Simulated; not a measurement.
Step 1 of the relaxation of Ta vacancy + N vacancy in epsilon TaN, charge 0: positions (Å) and forces (eV/Å). Computed with PBE, PAW (plane waves to 420 eV). 4×4×4 Γ-centred k-points, no spin polarisation. The relaxation began from host sites. No random moves were made, so the site's symmetry is held.

```
70
Lattice="10.4545 0.0000 0.0000 -5.2273 9.0539 0.0000 0.0000 0.0000 8.7642" Properties=species:S:1:pos:R:3:forces:R:3 pbc="T T T"
Ta     0.0000     3.0180     1.4607   -0.1565    0.2538    0.1520
Ta     2.6136     1.5090     1.4607   -0.2498   -0.4235   -0.7038
N      2.0513     0.0000     0.0000    0.3542   -0.0959    0.0000
N      1.5880     2.7505     0.0000   -0.7009   -0.3902    0.0000
Ta     0.0000     0.0000     2.9214   -0.0813    0.1407    0.7284
Ta     0.0000     3.0180     4.3821   -0.0886   -0.1745    0.0000
Ta     2.6136     1.5090     4.3821    0.0408    0.0726    0.0000
N     -1.0257     1.7765     2.9214    0.0525   -0.0909   -0.1286
N      2.0513     0.0000     2.9214   -0.2627   -0.0359   -0.2075
N      1.5880     2.7505     2.9214    0.1365    0.0521    0.2946
Ta     0.0000     0.0000     5.8428   -0.0813    0.1407   -0.7284
Ta     0.0000     3.0180     7.3035   -0.1565    0.2538   -0.1520
Ta     2.6136     1.5090     7.3035   -0.2498   -0.4235    0.7038
N     -1.0257     1.7765     5.8428    0.0525   -0.0909    0.1286
N      2.0513     0.0000     5.8428   -0.2627   -0.0359    0.2075
N      1.5880     2.7505     5.8428    0.1365    0.0521   -0.2946
Ta    -2.6136     4.5270     0.0000    0.3069   -0.5316    0.0000
Ta    -2.6136     7.5449     1.4607   -0.0499    0.5234   -0.8291
Ta     0.0000     6.0359     1.4607   -0.0809   -0.0730   -0.1376
N     -3.6393     6.3035     0.0000   -0.0752    0.1302    0.0000
N     -0.5623     4.5270     0.0000    0.1753   -0.0626    0.0000
N     -1.0257     7.2774     0.0000    0.2587   -0.1303    0.0000
Ta    -2.6136     4.5270     2.9214    0.0125   -0.0217   -0.0372
Ta    -2.6136     7.5449     4.3821    0.0492   -0.0182    0.0000
Ta     0.0000     6.0359     4.3821    0.0280    0.0162    0.0000
N     -3.6393     6.3035     2.9214    0.0447   -0.0774    0.2139
N     -0.5623     4.5270     2.9214    0.0026    0.0574    0.0100
N     -1.0257     7.2774     2.9214    0.0277   -0.0177    0.0597
Ta    -2.6136     4.5270     5.8428    0.0125   -0.0217    0.0372
Ta    -2.6136     7.5449     7.3035   -0.0499    0.5234    0.8291
Ta     0.0000     6.0359     7.3035   -0.0809   -0.0730    0.1376
N     -3.6393     6.3035     5.8428    0.0447   -0.0774   -0.2139
N     -0.5623     4.5270     5.8428    0.0026    0.0574   -0.0100
N     -1.0257     7.2774     5.8428    0.0277   -0.0177   -0.0597
Ta     5.2273     0.0000     0.0000   -0.2661   -0.0100    0.0000
Ta     5.2273     3.0180     1.4607    0.1037    0.0335   -0.1376
Ta     7.8409     1.5090     1.4607   -0.1415    0.2624    0.1520
N      4.2016     1.7765     0.0000    0.2833    0.0997    0.0000
N      7.2786     0.0000     0.0000    0.6884    0.4119    0.0000
N      6.8152     2.7505     0.0000   -0.0334   -0.1832    0.0000
Ta     5.2273     0.0000     2.9214    0.1734   -0.0202    0.0197
Ta     5.2273     3.0180     4.3821   -0.0281   -0.0161    0.0000
Ta     7.8409     1.5090     4.3821    0.1954   -0.0105    0.0000
N      4.2016     1.7765     2.9214    0.0757    0.0140    0.0292
N      7.2786     0.0000     2.9214   -0.1134   -0.0921    0.2946
N      6.8152     2.7505     2.9214   -0.0510    0.0265    0.0100
Ta     5.2273     0.0000     5.8428    0.1734   -0.0202   -0.0197
Ta     5.2273     3.0180     7.3035    0.1037    0.0335    0.1376
Ta     7.8409     1.5090     7.3035   -0.1415    0.2624   -0.1520
N      4.2016     1.7765     5.8428    0.0757    0.0140   -0.0292
N      7.2786     0.0000     5.8428   -0.1134   -0.0921   -0.2946
N      6.8152     2.7505     5.8428   -0.0510    0.0265   -0.0100
Ta     2.6136     4.5270     0.0000    0.1417    0.2255    0.0000
Ta     2.6136     7.5449     1.4607    0.4916    0.0046   -0.7038
Ta     5.2273     6.0359     1.4607   -0.4284    0.3050   -0.8291
N      1.5880     6.3035     0.0000   -0.2280   -0.1955    0.0000
N      4.6650     4.5270     0.0000   -0.0165   -0.2892    0.0000
N      4.2016     7.2774     0.0000   -0.0941   -0.3547    0.0000
Ta     2.6136     4.5270     2.9214   -0.0692   -0.1603    0.0197
Ta     2.6136     7.5449     4.3821   -0.0833    0.0010    0.0000
Ta     5.2273     6.0359     4.3821   -0.0089   -0.0517    0.0000
N      1.5880     6.3035     2.9214   -0.0500   -0.0585    0.0292
N      4.6650     4.5270     2.9214    0.0015   -0.0328    0.0597
N      4.2016     7.2774     2.9214    0.1625    0.2096   -0.2075
Ta     2.6136     4.5270     5.8428   -0.0692   -0.1603   -0.0197
Ta     2.6136     7.5449     7.3035    0.4916    0.0046    0.7038
Ta     5.2273     6.0359     7.3035   -0.4284    0.3050    0.8291
N      1.5880     6.3035     5.8428   -0.0500   -0.0585   -0.0292
N      4.6650     4.5270     5.8428    0.0015   -0.0328   -0.0597
N      4.2016     7.2774     5.8428    0.1625    0.2096    0.2075
```

The cell's energy here lies 0.29 eV above the relaxed end, reached after 5 steps.
